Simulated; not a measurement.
Abridged output:

```
Pseudopotential: Cd, paw, valence charge 20
Pseudopotential: Cl, paw, valence charge 7
Crystal: 4 atoms, lattice volume = 91.333 Å³
Basis set: ecut = 420 eV, 1799 PW (Γ), exchange–correlation on 80×80×48 points (8 copies of the dense FFT grid, shifted against one another)
Bands: 31, of which v1, the nominal top of the filled ones, is band 27 counted from 1 (26 counted from 0)
Symmetry: 8 space group operations
k-points: 96 of 490
Functional: x = pbesol(κ = 0.804, μ = 0.12345679012345678), c = pbesol(β = 0.046)
SCF iter   1: F=—  HF=-18492.376764 eV  |F-HF|=—  |Δ(HF+E_count)|=         —  Δρ=5.86e-3  dr2=3.57e-2  ethr=1.77e-3  ⟨swp⟩=6.0  Hψ=11335  notcnv=0
SCF iter   2: F=—  HF=-18492.375433 eV  |F-HF|=—  |Δ(HF+E_count)|=   1.33e-3  Δρ=5.81e-3  dr2=2.34e-2  ethr=6.62e-5  ⟨swp⟩=2.0  Hψ=6532  notcnv=0
SCF 1 converged in 9 iterations: F = -18492.366474 eV  dr2 = 7.49e-11
SCF converged after 9 iterations
Free energy (F): -18492.366474 eV
Internal energy: -18492.357143 eV  (E = F + TS)
E sigma→0 (E₀):  -18492.361808 eV
Entropy (-TS):   -0.009331 eV (-2.333 meV/atom)
Fermi energy:    8.549732 eV
--- Forces (eV/Å), atoms counted from 1 ---
  atom   1  Cd     0.00000000     0.00008815    -0.00000000
  atom   2  Cd     0.00000000    -0.00008815     0.00000000
  atom   3  Cl     0.00000000    -0.00005763    -0.00000000
  atom   4  Cl     0.00000000     0.00005763     0.00000000
--- Stress (GPa, compression-positive) ---
       -0.005675      -0.000000       0.000000
       -0.000000       0.005665       0.000000
        0.000000       0.000000       0.000209
  P = ⅓ Tr σ = 0.0001 GPa (0.001 kbar)
```

What was computed, and what are the main results?

CdCl, 4 atoms in the cell, with PBEsol (PAW, spin-orbit coupling left out). The last SCF converged to F = -18492.366474 eV, or -4623.0916 eV per atom, at a pressure of 0.00 GPa. The total energy compares only with runs of the same code, potentials and settings.

Whether these cells are dynamically stable was not tested. The final runs are not spin-polarised. The cell was made from InCl by this change: In → Cd; the result is a hypothetical phase, not in the database extracts checked. CdCl changed shape or symmetry markedly on relaxing and may have left the parent's structure type.
